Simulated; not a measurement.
Results of PBE-D4 (plane waves, PAW) for zinc-blende KBr (model structure).

Numerical settings: plane-wave cutoff 500 eV, 8×8×8 k mesh, gaussian smearing 0.02 eV, scalar-relativistic PAW data made under PBE.

Cell (relaxed at this level):

```yaml
crystal:
  lattice:
    - [0.00000, 3.67010, 3.67010]
    - [3.67010, 0.00000, 3.67010]
    - [3.67010, 3.67010, 0.00000]
  atoms:
    - { symbol: K, position: [0.00000, 0.00000, 0.00000] }
    - { symbol: Br, position: [0.25000, 0.25000, 0.25000] }
```

Estimate the band gap that the calculation returns.


band gap: 4.31 eV (on the SCF k mesh)

Note: the relaxation could raise the start's symmetry but not lower it, so the cell can be a saddle point.

Spin–orbit coupling is not included.

The computed numbers hold no vibrational or temperature effects.

Cost on a shared machine: about 14 core-seconds (a rough figure).

A model structure was made by putting elements into a prototype or built by hand; it is no filed structure, need not be a known phase, and can be a saddle point held by its symmetry.
